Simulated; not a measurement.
A structure of hcp Y (1 1 0) on wurtzite AlN (0 0 1) (film strained to the substrate, started from cuts of the bulks and a machine-learned relaxation; slabs Al24N24 and Y10, which can lie off the formulas) off equilibrium:

```yaml
crystal:
  lattice:
    - [6.26051, 0.00000, -0.01586]
    - [0.00000, 5.42176, 0.01552]
    - [-0.71965, -1.05552, 24.73252]
  atoms:
    - { symbol: Al, position: [0.53626, 0.32258, 0.03734] }
    - { symbol: Al, position: [0.97291, 0.33250, 0.03721] }
    - { symbol: Al, position: [0.26349, 0.02157, 0.99217] }
    - { symbol: Al, position: [0.71968, 0.76803, 0.03595] }
    - { symbol: Al, position: [0.76145, 0.17870, 0.13796] }
    - { symbol: Al, position: [0.26154, 0.17583, 0.13743] }
    - { symbol: Al, position: [0.50393, 0.68559, 0.13858] }
    - { symbol: Al, position: [0.01607, 0.68673, 0.13763] }
    - { symbol: N, position: [0.50986, 0.34443, 0.11541] }
    - { symbol: N, position: [0.00731, 0.34450, 0.11530] }
    - { symbol: N, position: [0.25860, 0.84666, 0.12092] }
    - { symbol: N, position: [0.75561, 0.84222, 0.11400] }
    - { symbol: N, position: [0.77116, 0.19910, 0.21512] }
    - { symbol: N, position: [0.27087, 0.20497, 0.21574] }
    - { symbol: N, position: [0.52289, 0.69985, 0.21641] }
    - { symbol: N, position: [0.01718, 0.69999, 0.21556] }
    - { symbol: Al, position: [0.52503, 0.37147, 0.24024] }
    - { symbol: Al, position: [0.02324, 0.37324, 0.24002] }
    - { symbol: Al, position: [0.27200, 0.87212, 0.23844] }
    - { symbol: Al, position: [0.77410, 0.87222, 0.24060] }
    - { symbol: Al, position: [0.78905, 0.22632, 0.34230] }
    - { symbol: Al, position: [0.28577, 0.22599, 0.33979] }
    - { symbol: Al, position: [0.53569, 0.72725, 0.33988] }
    - { symbol: Al, position: [0.03485, 0.72624, 0.34183] }
    - { symbol: N, position: [0.53616, 0.38714, 0.31722] }
    - { symbol: N, position: [0.03241, 0.38967, 0.31698] }
    - { symbol: N, position: [0.28088, 0.88732, 0.31614] }
    - { symbol: N, position: [0.78410, 0.89031, 0.31735] }
    - { symbol: N, position: [0.80207, 0.24013, 0.42003] }
    - { symbol: N, position: [0.29716, 0.24139, 0.41630] }
    - { symbol: N, position: [0.54433, 0.74175, 0.41642] }
    - { symbol: N, position: [0.04092, 0.74022, 0.41973] }
    - { symbol: Al, position: [0.54880, 0.41304, 0.43976] }
    - { symbol: Al, position: [0.05815, 0.41129, 0.44403] }
    - { symbol: Al, position: [0.29849, 0.91321, 0.43994] }
    - { symbol: Al, position: [0.79099, 0.91082, 0.44410] }
    - { symbol: Al, position: [0.81810, 0.28407, 0.54048] }
    - { symbol: Al, position: [0.34525, 0.23699, 0.54703] }
    - { symbol: Al, position: [0.52892, 0.73660, 0.54693] }
    - { symbol: Al, position: [0.05521, 0.78335, 0.54076] }
    - { symbol: N, position: [0.56020, 0.42168, 0.51510] }
    - { symbol: N, position: [0.08351, 0.42929, 0.52254] }
    - { symbol: N, position: [0.30609, 0.92187, 0.51525] }
    - { symbol: N, position: [0.78514, 0.92905, 0.52270] }
    - { symbol: N, position: [0.83057, 0.36259, 0.61416] }
    - { symbol: N, position: [0.40753, 0.22420, 0.62439] }
    - { symbol: N, position: [0.48665, 0.72375, 0.62440] }
    - { symbol: N, position: [0.06183, 0.86178, 0.61449] }
    - { symbol: Y, position: [0.75537, 0.98634, 0.63590] }
    - { symbol: Y, position: [0.14185, 0.48606, 0.63660] }
    - { symbol: Y, position: [0.28226, 0.97429, 0.68349] }
    - { symbol: Y, position: [0.62876, 0.47501, 0.68352] }
    - { symbol: Y, position: [0.75944, 0.99632, 0.78134] }
    - { symbol: Y, position: [0.19360, 0.49071, 0.78272] }
    - { symbol: Y, position: [0.26374, 0.00635, 0.85978] }
    - { symbol: Y, position: [0.71235, 0.51608, 0.85821] }
    - { symbol: Y, position: [0.76602, 0.04040, 0.93939] }
    - { symbol: Y, position: [0.23548, 0.52058, 0.94138] }
```

Level of theory: PBE (plane waves to 420 eV, PAW). No spin–orbit coupling; the runs are not spin-polarised. Its k-point mesh 4×5×1, Fermi–Dirac width 0.05 eV.

Q: What forces act on the atoms (eV/Å, in the order given), and what is the pressure?

A: 
| atom | Fx | Fy | Fz |
|---|---|---|---|
| Al1 | -0.234 | -0.061 | 0.807 |
| Al2 | 0.226 | -0.221 | 0.778 |
| Al3 | -0.080 | -0.263 | -0.185 |
| Al4 | 0.124 | 0.908 | 0.837 |
| Al5 | -0.062 | 0.060 | 0.605 |
| Al6 | 0.040 | 0.350 | 0.460 |
| Al7 | 0.346 | -0.187 | 0.531 |
| Al8 | -0.399 | -0.121 | 0.524 |
| N9 | 0.076 | -0.027 | -0.914 |
| N10 | 0.008 | 0.122 | -1.129 |
| N11 | 0.012 | 0.122 | -0.837 |
| N12 | -0.067 | -0.520 | -0.899 |
| N13 | 0.014 | -0.074 | 0.072 |
| N14 | -0.011 | 0.006 | 0.120 |
| N15 | -0.024 | -0.036 | 0.096 |
| N16 | 0.025 | -0.032 | 0.063 |
| Al17 | 0.007 | 0.030 | -0.313 |
| Al18 | -0.016 | 0.026 | -0.282 |
| Al19 | -0.002 | -0.031 | -0.262 |
| Al20 | 0.007 | -0.040 | -0.328 |
| Al21 | 0.029 | -0.031 | -0.218 |
| Al22 | 0.004 | -0.016 | -0.168 |
| Al23 | 0.021 | -0.005 | -0.177 |
| Al24 | -0.031 | -0.010 | -0.233 |
| N25 | -0.015 | -0.030 | 0.202 |
| N26 | 0.007 | -0.018 | 0.194 |
| N27 | 0.004 | -0.013 | 0.269 |
| N28 | -0.016 | 0.005 | 0.180 |
| N29 | -0.012 | 0.041 | 0.112 |
| N30 | -0.033 | -0.053 | 0.145 |
| N31 | 0.015 | -0.033 | 0.139 |
| N32 | 0.020 | 0.026 | 0.112 |
| Al33 | -0.009 | -0.026 | -0.089 |
| Al34 | 0.075 | 0.002 | -0.247 |
| Al35 | 0.021 | -0.029 | -0.110 |
| Al36 | -0.087 | 0.008 | -0.261 |
| Al37 | -0.083 | 0.075 | -0.166 |
| Al38 | -0.084 | 0.115 | -0.638 |
| Al39 | 0.091 | 0.096 | -0.626 |
| Al40 | 0.063 | 0.079 | -0.157 |
| N41 | 0.090 | 0.015 | 0.555 |
| N42 | -0.099 | -0.064 | 0.375 |
| N43 | -0.097 | 0.017 | 0.552 |
| N44 | 0.116 | -0.069 | 0.389 |
| N45 | -0.338 | -0.232 | 0.674 |
| N46 | 0.070 | -0.208 | 0.361 |
| N47 | -0.047 | -0.215 | 0.376 |
| N48 | 0.324 | -0.222 | 0.657 |
| Y49 | 0.550 | 0.097 | -0.443 |
| Y50 | -0.554 | 0.046 | -0.416 |
| Y51 | 0.231 | 0.230 | -0.762 |
| Y52 | -0.196 | 0.199 | -0.753 |
| Y53 | 0.232 | 0.086 | 0.584 |
| Y54 | -0.236 | 0.095 | 0.529 |
| Y55 | 0.293 | -0.061 | -0.218 |
| Y56 | -0.377 | -0.057 | -0.563 |
| Y57 | 0.235 | 0.227 | 0.075 |
| Y58 | -0.167 | -0.081 | 0.021 |

Pressure: 3.07 GPa.
